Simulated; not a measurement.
Start from InSb in the zinc blende structure (space group F-43m, No. 216).

```
InSb
1.0
    0.00000     3.27807     3.27807
    3.27807     0.00000     3.27807
    3.27807     3.27807     0.00000
In Sb
1 1
Cartesian
  0.00000   0.00000   0.00000
  1.63904   1.63904   1.63904
```

Cartesian axes are those of the cell as printed.

Method: r2SCAN (PAW, no SOC).

Strains are applied to the cell and any free atomic positions relax; under biaxial strain the out-of-plane vector relaxes too.

One change was made to it. Results:

```tsv
quantity	base	after
valley order (the lowest conduction-band minima on the path, energy above the VBM, named in the base's zone)	Γ 0.02 eV; L along ⟨111⟩ 0.77 eV; a point along ⟨100⟩, about 0.8 Å⁻¹ from Γ 1.48 eV	Γ 0.05 eV; L along [1-11] 0.75 eV; L along [111] 0.83 eV; a point along [100], about 0.8 Å⁻¹ from Γ 1.45 eV
energy relative to the base (free energy F)	0 meV/atom	+0.4 meV/atom
pressure (mean of the normal stresses, compression positive)	0.0 GPa	0.3 GPa
volume per atom	35.23 Å³	35.02 Å³
```

Q: What was done to the base?
(A) biaxial strain −0.42 %, plane normal [111], relaxed out of plane
(B) biaxial strain −2.08 %, plane normal [111], relaxed out of plane
(C) biaxial strain −1.67 %, plane normal [111], relaxed out of plane
(D) biaxial strain −1.25 %, plane normal [111], relaxed out of plane
(E) biaxial strain −2.50 %, plane normal [111], relaxed out of plane

A: A, biaxial strain −0.42 %, plane normal [111], relaxed out of plane. For comparison, the valley order in the other runs: biaxial strain −2.08 %, plane normal [111], relaxed out of plane gives Γ 0.10 eV; L along [1-11] 0.64 eV; L along [111] 1.04 eV; a point along [100], about 0.8 Å⁻¹ from Γ 1.31 eV; biaxial strain −1.25 %, plane normal [111], relaxed out of plane gives Γ 0.08 eV; L along [1-11] 0.70 eV; L along [111] 0.93 eV; a point along [100], about 0.8 Å⁻¹ from Γ 1.39 eV; biaxial strain −2.50 %, plane normal [111], relaxed out of plane gives Γ 0.11 eV; L along [1-11] 0.61 eV; L along [111] 1.10 eV; a point along [100], about 0.9 Å⁻¹ from Γ 1.26 eV; biaxial strain −1.67 %, plane normal [111], relaxed out of plane gives Γ 0.10 eV; L along [1-11] 0.67 eV; L along [111] 0.99 eV; a point along [100], about 0.8 Å⁻¹ from Γ 1.35 eV.

Spin-orbit coupling, missing from the scalar runs, can matter with Sb. The levels and masses belong to the bands next to the band gap. Stability against distortions was not tested. All final runs are without spin polarisation.
